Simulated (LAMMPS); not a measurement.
Film growth with the substrate temperature varied; first case: 320 Al atoms arriving one at a time, 3 ps apart with 0.2 eV each, on 1054 Å² of the (001) face of Al (fcc) held at 190 K.

Method: classical MD, pair style adp, file AlCu.adp; code LAMMPS.

| T (K) | crystalline share | film | roughness | height | below the old surface |
|---|---|---|---|---|---|
| 190 | 1.0 | crystalline | 1.4 Å | 5.9 Å | 0 of 320 |
| 330 | 1.0 | crystalline | 1.4 Å | 5.8 Å | 0 of 320 |
| 470 | 1.0 | crystalline | 1.2 Å | 5.7 Å | 0 of 320 |

Caution: growth rates of MD are many orders above those of real deposition.
